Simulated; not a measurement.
## Response to strain in GaP

The parent structure is GaP in the zinc blende structure (space group F-43m, No. 216; a = 5.506 Å). Axes: x, y, z lie along the cube axes.

Strains are applied to the cell and any free atomic positions relax; under biaxial strain the out-of-plane vector relaxes too.

Level of theory: plane-wave PAW DFT at the PBE level (unnamed code 420 eV), scalar-relativistic without spin-orbit coupling.

```tsv
biaxial strain, plane normal [001], relaxed out of plane (%)	out-of-plane strain (%)
-3	2.49
-2.5	2.08
-2	?
-1.5	1.25
-1	0.84
-0.5	0.42
0	0.00
```

Question: Fit ε⊥ = −νε + γε² (strains in %) to the rows shown and predict the withheld row.

Answer: Least squares on the printed values gives ν = 0.84 (the biaxial Poisson response) and γ = -0.004 (largest residual 0.00 %); this predicts 1.67 %, and the run gives 1.67 %, in agreement.

Whether these cells are dynamically stable was not tested.
